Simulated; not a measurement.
A computed series for Sr: pressure series

Consider Sr in the hcp (Mg type) structure (space group P6_3/mmc, No. 194).

Sr has the hexagonal space group P6₃/mmc (No. 194), the hcp (Mg type) structure, Pearson symbol hP2. Lattice parameters: a = 4.190 Å, b = 4.190 Å, c = 6.886 Å, α = 90.00°, β = 90.00°, γ = 120.00°. Sr on 2c sees 12 Sr at 4.190–4.208 Å (anticuboctahedral). (Neighbours: up to the widest gap in distance over summed covalent radii, below 1.35, at either atom.)

Cell and atoms are relaxed at each pressure.

The values are results of Kohn–Sham DFT with the PBEsol functional, run with PAW and 420 eV plane waves, scalar-relativistic without spin-orbit coupling, not measurements.

```json
[
 {"case": "base", "volume per atom": "52.34 Å³", "c/a ratio": "1.643"},
 {"case": "pressure −2 GPa", "volume per atom": "?", "c/a ratio": "?"},
 {"case": "pressure −1 GPa", "volume per atom": "57.59 Å³", "c/a ratio": "1.645"},
 {"case": "pressure 0.3 GPa", "volume per atom": "51.07 Å³", "c/a ratio": "1.643"},
 {"case": "pressure 0.7 GPa", "volume per atom": "49.57 Å³", "c/a ratio": "1.644"},
 {"case": "pressure 1.5 GPa", "volume per atom": "47.04 Å³", "c/a ratio": "?"},
 {"case": "pressure 3 GPa", "volume per atom": "43.34 Å³", "c/a ratio": "1.651"},
 {"case": "pressure 5 GPa", "volume per atom": "39.68 Å³", "c/a ratio": "1.655"},
 {"case": "pressure 7.5 GPa", "volume per atom": "36.26 Å³", "c/a ratio": "1.658"},
 {"case": "pressure 10 GPa", "volume per atom": "33.62 Å³", "c/a ratio": "?"}
]
```

Question: What belongs in the blanks?

Answer: 
- pressure −2 GPa, volume per atom: 66.56 Å³
- pressure −2 GPa, c/a ratio: 1.641
- pressure 1.5 GPa, c/a ratio: 1.646
- pressure 10 GPa, c/a ratio: 1.660

Load acts through the strain it causes; cell and atoms are relaxed under it. No phonon test of stability was made. No other phases were tried under pressure. This is not the structure that Sr has at room temperature and ambient pressure.
